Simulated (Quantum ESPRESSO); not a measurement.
**Short convergence ladders for the (111) slab of PtAl2 (cut from a parent of space group no. 225; 6 atoms in the cell)**

```yaml
crystal:
  lattice:
    - [4.19154, 0.00000, 0.00000]
    - [-2.09577, 3.62998, 0.00000]
    - [0.00000, 0.00000, 19.13359]
  atoms:
    - { symbol: Al, position: [0.33333, 0.66667, 0.36585] }
    - { symbol: Al, position: [0.66667, 0.33333, 0.45528] }
    - { symbol: Al, position: [0.00000, 0.00000, 0.54472] }
    - { symbol: Al, position: [0.33333, 0.66667, 0.63415] }
    - { symbol: Pt, position: [0.00000, 0.00000, 0.41057] }
    - { symbol: Pt, position: [0.66667, 0.33333, 0.58943] }
```

Base method: PBE, SSSP 1.1.2 efficiency (PBE) pseudopotentials (plane waves; Quantum ESPRESSO).

Base settings: ecutwfc = 40 Ry; ecutrho = 320 Ry; occupations = smearing; smearing = gauss; degauss = 0.0073499 Ry; potentials = {Al: Al.pbe-n-kjpaw_psl.1.0.0.UPF, Pt: pt_pbe_v1.4.uspp.F.UPF}; K_POINTS = automatic 4 4 1 0 0 0; conv_thr = 1e-10 Ry; mixing_beta = 0.5.

The count of work is k-points × plane waves × bands × iterations; it is no time. 

**The vacuum**

The mesh stays at the base's, so the ladder's end is converged at best in this setting alone.

Only quantities that move along the ladder and can be compared are tabulated.

| vacuum between outermost atoms (Å) | free energy less the last step's (meV/atom) | largest difference of a force vector from the last step's (eV/Å) | count of work / last |
|---|---|---|---|
| 3.0 | -151.17 | 0.469 | 0.23 |
| 5.0 | -9.34 | 0.078 | 0.29 |
| 7.0 | -0.11 | 0.008 | 0.30 |
| 14.0 | -0.07 | 0.000 | 0.47 |
| 30.0 | 0.00 | 0.000 | 1.0 |

Smallest vacuum between outermost atoms (Å) that holds the forces within 0.02 eV/Å of the last step, with all finer ones: 7.0, at 0.30 of the last step's count of work; the step before is off by 0.078 eV/Å.

Smallest vacuum between outermost atoms (Å) that holds the free energy within 2 meV/atom of the last step, with all finer ones: 7.0, at 0.30 of the last step's count of work; the step before is off by 9.3 meV/atom.

**The k-point mesh**

Only quantities that move along the ladder and can be compared are tabulated.

```csv
K_POINTS,free energy less the last step's (meV/atom),largest difference of a force vector from the last step's (eV/Å),count of work / last
automatic 2 2 1 0 0 0,-46.34,0.783,0.041
automatic 4 4 1 0 0 0,-10.98,0.083,0.071
automatic 5 5 1 0 0 0,8.74,0.129,0.10
automatic 7 7 1 0 0 0,1.16,0.085,0.15
automatic 23 23 1 0 0 0,0.00,0.000,1.0
```

Coarsest K_POINTS that holds the free energy within 5 meV/atom of the last step, with all finer ones: automatic 7 7 1 0 0 0, at 0.15 of the last step's count of work; the step before is off by 8.7 meV/atom.

Coarsest K_POINTS that holds the forces within 0.02 eV/Å: not settled: the last two steps still differ by 0.085 eV/Å, over half the tolerance, so the ladder does not show it.

**The plane-wave cutoff**

Moved along: ecutrho.

The mesh stays at the base's, so the ladder's end is converged at best in this setting alone.

Only quantities that move along the ladder and can be compared are tabulated.

```tsv
ecutwfc	free energy less the last step's (meV/atom)	largest difference of a force vector from the last step's (eV/Å)	count of work / last
20 Ry	1973.09	0.041	0.18
24 Ry	364.93	0.048	0.25
28 Ry	50.89	0.005	0.30
40 Ry	8.46	0.001	0.47
60 Ry	0.00	0.000	1.0
```

Coarsest ecutwfc that holds the free energy within 5 meV/atom: not settled: the last two steps still differ by 8.5 meV/atom, over half the tolerance, so the ladder does not show it.

Coarsest ecutwfc that holds the forces within 0.02 eV/Å of the last step, with all finer ones: 28 Ry, at 0.30 of the last step's count of work; the step before is off by 0.048 eV/Å.

On the base run: the starting cell has typed, rounded lattice constants, without a prior relaxation at this level. The slab is cut from that crystal, and its faces are unrelaxed. Its lattice was rescaled by up to half a per cent. Spin polarisation is off. Without a gap this mesh is coarse (it stands for a supercell whose shortest in-plane vector is 17 Å).
